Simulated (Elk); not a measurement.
**Several settings converged on Cr (P4/nmm, 2 atoms in the cell)**

```xyz
2
Lattice="2.8714 0.0000 0.0000 0.0000 2.8714 0.0000 0.0000 0.0000 2.8714" Properties=species:S:1:pos:R:3 pbc="T T T"
Cr     0.0000     0.0000     0.0500
Cr     1.4357     1.4357     1.4357
```
Moments meant for the start (each program seeds them in its own way; μB, in the order of the atoms Cr Cr): 1.5 -1.5.

Base method: PBE, all-electron FP-LAPW, Elk's shipped species files, APW+lo basis with extra local orbitals (Elk 10.2.4).

Base settings: xctype = 20; spinpol = true; rgkmax = 7.5; swidth = 0.00367493 Ha; ngridk = 5 5 5; reducebf = 0.7; gmaxvr = 14 1/bohr; nxlo = 2; lorbcnd = true; rmtscf = 0.91.

Core times come from one kind of shared machine, to one figure; runs under 30 s give none.

**The k-point mesh at a smearing width of 0.3 eV**

In this ladder: swidth = 0.0110248 Ha.

Only quantities that move along the ladder and can be compared are tabulated.

| ngridk | free energy less the last step's (meV/atom) | core time / last (rough) |
|---|---|---|
| 4 4 4 | -22.65 | – |
| 5 5 5 | 8.56 | – |
| 6 6 6 | -2.61 | 0.2 |
| 7 7 7 | 1.42 | 0.3 |
| 9 9 9 | 0.61 | 0.4 |
| 10 10 10 | 1.02 | 0.7 |
| 12 12 12 | 0.00 | 1 |

Coarsest ngridk that holds the free energy within 5 meV/atom of the last step, with all finer ones: 6 6 6, at about 0.2 of the last step's time; the step before is off by 8.6 meV/atom.

**The width of Methfessel-Paxton smearing**

In this ladder: ngridk = 8 8 8; stype = 1.

Narrow widths need finer meshes than wide ones, so the last steps can hold mesh noise.

Only quantities that move along the ladder and can be compared are tabulated; pressure and forces are left out, as mesh noise rules them at narrow widths.

The magnetic state is not the same in all runs (site moments differ, or a search went on to a lower state), so steps between rows are not convergence errors alone.

```csv
swidth,total energy (no entropy term) less the last step's (meV/atom)
0.0367493 Ha,-107.09
0.0183747 Ha,-19.97
0.0110248 Ha,-3.77
0.00734986 Ha,-1.00
0.00367493 Ha,-0.01
0.00183747 Ha,0.00
```

Widest swidth that holds the total energy (no entropy term) within 5 meV/atom of the last step, with all finer ones: 0.0110248 Ha; the step before is off by 20 meV/atom.

**The setting nempty**

The mesh stays at the base's, so the ladder's end is converged at best in this setting alone.

Only quantities that move along the ladder and can be compared are tabulated.

The magnetic state is not the same in all runs (site moments differ, or a search went on to a lower state), so steps between rows are not convergence errors alone.

| nempty | free energy less the last step's (meV/atom) |
|---|---|
| 1 per atom | 17.27 |
| 2 per atom | 16.33 |
| 4 per atom | 6.79 |
| 8 per atom | 1.77 |
| 10 per atom | 1.42 |
| 16 per atom | 0.45 |
| 30 per atom | 0.00 |

Coarsest nempty that holds the free energy within 5 meV/atom of the last step, with all finer ones: 8 per atom; the step before is off by 6.8 meV/atom.

Two neighbours can agree and both be off: 1 per atom and 2 per atom differ by 0.94 meV/atom in the free energy, yet lie about 16 meV/atom from the last step.

On the base run: the starting cell has typed, rounded lattice constants, without a prior relaxation at this level. Its lattice was rescaled by up to half a per cent. One atom was moved a little off its site on purpose. The magnetic order is the one reached from the typed start; others were not searched systematically. Values depend on the basis (sphere radii, cutoffs, local orbitals), which need not be converged. Without a gap this mesh is coarse (it stands for a supercell whose shortest vector is 14 Å).

Left out of this page: 2 runs of the series outside the window shown, repeating another row's setting, or not comparable.
